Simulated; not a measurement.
A (0001) superlattice of 6 layers of AlN and 6 of B0.25Al0.75N (both in the wurtzite type), in-plane lattice that of AlN; the cell holds Al42N48B6 (the alloy is one fixed pattern in a 16-atom cell, repeated, and so ordered). The layers are 15.1 Å (AlN) and 14.1 Å (B0.25Al0.75N) thick, and the averaged potential energy of an electron has a slope of -2.2 MV/cm × e in AlN.

Computed with PBE (plane waves to 420 eV, PAW). No spin–orbit coupling. Its k-point mesh 5×5×1, Fermi–Dirac width 0.01 eV.

### Question
What slope does periodicity ask of B0.25Al0.75N, and what drop builds up across AlN?

### Answer
The potential must return over a period, so the slope in B0.25Al0.75N is −(-2.2) × 15.1 / 14.1 = +2.4 MV/cm × e if the steps at the two interfaces cancel; the supercell shows +2.4 too. The drop across AlN is 0.33 eV.
